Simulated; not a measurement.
GaSe on GaSe (each facing Se over a Ga of the other layer), space group P-3m1.

```xyz
8
Lattice="3.7709 0.0000 0.0000 -1.8855 3.2657 0.0000 0.0000 0.0000 30.7000" Properties=species:S:1:pos:R:3 pbc="T T T"
Se     1.8855     1.0886     8.9524
Ga     0.0000     2.1771    10.1327
Ga     0.0000     2.1771    12.5784
Se     1.8855     1.0886    13.7565
Se     0.0000     2.1771    16.9435
Ga     1.8855     1.0886    18.1216
Ga     1.8855     1.0886    20.5673
Se     0.0000     2.1771    21.7476
```

The numbers are results of PBE+D3(BJ) (plane waves to 420 eV, PAW), not measurements. Scalar-relativistic, without spin–orbit coupling; PBE gaps are too small against experiment. Its k-point mesh 9×9×1, Fermi–Dirac width 0.01 eV. A dipole correction is on.

Problem. List the levels next to the gap at Γ, with energies from the highest valence level on the k-point mesh, which lies off Γ (the table ends after a fixed count of bands, which can cut a degenerate set).

Solution. 
```tsv
band	E − E_v (eV)
v4	-0.795
v3	-0.746
v2	-0.746
v1	-0.042
c1	1.528
c2	2.073
c3	2.627
c4	2.687
```
